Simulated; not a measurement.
Terminations of the (111) surface of fcc Ag, measured from the surface 'clean 1x1'. Atoms come from or go to: Ag: fcc Ag, Al: fcc Al, Nb: bcc Nb, Pd: fcc Pd, Rh: fcc Rh, Ru: hcp Ru, Sb: rhombohedral Sb, Sn: beta tin, Ti: hcp Ti, Y: hcp Y, Zn: hcp Zn. ΔE is the energy of forming the row's surface from that one (negative: more stable at these reservoirs); the vacuum level's shift is aligned on the shared bottom. No zero-point or thermal terms. These are constructed structures in small cells; real faces may alloy, dewet or reconstruct in larger ones, and not all known structures of the face are among them. Slabs of about 12 Å, Fermi-Dirac smearing of 0.1 eV. Bottom of the slabs: a bare face, its two planes held. Relaxed from the named starts with such symmetry as they have, on meshes of like density; energies extrapolated to zero smearing; spin only where a row says so; no spin-orbit coupling, no U. Brackets mark spin-polarised runs, whose order is one that fits the cell. A dash marks a value that is undefined for that row (no clear gap, or no work function of a gapped slab) or was not read reliably on its mesh.

Level of theory: PBE (plane waves to 420 eV, PAW).

| surface | atoms added per 1x1 | ΔE per 1x1 (eV) | shift of the vacuum level (eV) | work function (eV) |
|---|---|---|---|---|
| a pseudomorphic layer of Rh in the other hollow | +1 Rh | [?] | 0.92 | 5.34 |
| a layer of Al in place of the second plane | -1 Ag, +1 Al | -0.10 | 0.18 | 4.60 |
| one row in 3 of the top plane missing | -0.333 Ag | 0.13 | -0.30 | 4.13 |
| a layer of Pd in place of the second plane | -1 Ag, +1 Pd | -0.10 | 0.06 | 4.48 |
| a pseudomorphic layer of Zn in the host's stacking | +1 Zn | 0.02 | -0.06 | 4.36 |
| a pseudomorphic layer of Ru in the host's stacking | +1 Ru | 1.98 | 0.91 | 5.34 |
| a pseudomorphic layer of Ti in the other hollow | +1 Ti | 0.83 | -0.17 | 4.25 |
| a pseudomorphic layer of Sn in the host's stacking | +1 Sn | [?] | -0.61 | 3.81 |
| (√3x√3)R30° surface alloy, Sb on one Ag site of the top plane | -0.333 Ag, +0.333 Sb | [?] | -0.10 | 4.30 |
| (√3x√3)R30° layer of Y, one a cell, on the site that continues the host's stacking (3 Ag–Y bonds formed) | +0.333 Y | 0.27 | -1.40 | 3.03 |
| a layer of Zn in place of the third plane | -1 Ag, +1 Zn | -0.10 | 0.01 | 4.46 |
| a layer of Nb in place of the third plane | -1 Ag, +1 Nb | 0.51 | -0.20 | 4.21 |

Question: Some entries are withheld; supply them.

Answer: 
- a pseudomorphic layer of Rh in the other hollow, ΔE per 1x1 (eV): 1.12
- a pseudomorphic layer of Sn in the host's stacking, ΔE per 1x1 (eV): 0.15
- (√3x√3)R30° surface alloy, Sb on one Ag site of the top plane, ΔE per 1x1 (eV): -0.17
